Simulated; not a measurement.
Consider a 16-atom cell of Ga(P,As) started in the zinc blende structure, site fractions P 0.875, As 0.125, short-range order -0.14 in the first shell of the mixed sites (0 is random, a negative value favours unlike neighbours), space group F-43m at the end, an ordered arrangement that its symmetry holds. Its start:

```yaml
crystal:
  lattice:
    - [0.00000, 5.53396, 5.53396]
    - [5.53396, 0.00000, 5.53396]
    - [5.53396, 5.53396, 0.00000]
  atoms:
    - { symbol: Ga, position: [0.99542, 0.99542, 0.01373] }
    - { symbol: Ga, position: [0.99542, 0.99542, 0.49542] }
    - { symbol: Ga, position: [0.99923, 0.50026, 0.00026] }
    - { symbol: Ga, position: [0.99542, 0.51373, 0.49542] }
    - { symbol: Ga, position: [0.50026, 0.99923, 0.00026] }
    - { symbol: Ga, position: [0.51373, 0.99542, 0.49542] }
    - { symbol: Ga, position: [0.50026, 0.50026, 0.00026] }
    - { symbol: Ga, position: [0.50026, 0.50026, 0.49923] }
    - { symbol: P, position: [0.12573, 0.12573, 0.12427] }
    - { symbol: As, position: [0.12500, 0.12500, 0.62500] }
    - { symbol: P, position: [0.12573, 0.62427, 0.12427] }
    - { symbol: P, position: [0.12573, 0.62427, 0.62573] }
    - { symbol: P, position: [0.62427, 0.12573, 0.12427] }
    - { symbol: P, position: [0.62427, 0.12573, 0.62573] }
    - { symbol: P, position: [0.62500, 0.62500, 0.12500] }
    - { symbol: P, position: [0.62427, 0.62427, 0.62573] }
```

The mixing enthalpy is taken against the end members in the zinc blende type, relaxed in the same cell and mesh.

Calculation: PBE (plane waves to 420 eV, PAW). Scalar-relativistic, without spin–orbit coupling; PBE gaps are too small against experiment. Its k-point mesh 4×4×4, Fermi–Dirac width 0.01 eV.

| end member | weight | volume per atom (Å³) | PBE gap (eV) |
|---|---|---|---|
| GaP | 0.875 | 20.88 | 1.57 |
| GaAs | 0.125 | 23.70 | 0.16 |

Problem. Predict the alloy's volume, bond lengths, mixing enthalpy and gap.

Solution. 
- volume per atom = 21.19 Å³
- Ga–P bonds = 2.390 Å on average, from 2.382 to 2.397 (28)
- As–Ga bonds = 2.443 Å on average, from 2.443 to 2.443 (4)
- mixing enthalpy per site of the mixed sublattice = 9 meV
- departure of the mean lattice parameter from Vegard's line = under 0.15 %, inside the noise of the relaxations
- PBE gap over the mesh and listed points off it = 1.33 eV
